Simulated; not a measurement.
Take CdS in the zinc blende structure (space group F-43m, No. 216; a = 5.824 Å) as the base. Axes: x, y, z lie along the cube axes.

Calculations: DFT with PBEsol, PAW potentials and a 420 eV plane-wave cutoff, no SOC.

Strains are applied to the cell and any free atomic positions relax.

One change was made to it. Results:

The pressure (mean of the normal stresses, compression positive) goes from zero to -0.30 GPa; the band gap drops by 0.015 eV, from 1.01 eV to 1.00 eV; the energy stays essentially unchanged; the shortest interatomic distance goes up by 0.004 Å to 2.526 Å.

### Question
What was done to the base?
(A) uniaxial strain ε_zz = −1.00 %
(B) uniaxial strain ε_zz = +0.50 %
(C) uniaxial strain ε_zz = +3.00 %

### Answer
B, uniaxial strain ε_zz = +0.50 %. For comparison, the pressure in the other runs: uniaxial strain ε_zz = +3.00 % gives -1.72 GPa; uniaxial strain ε_zz = −1.00 % gives 0.63 GPa.

No phonon test of stability was made.
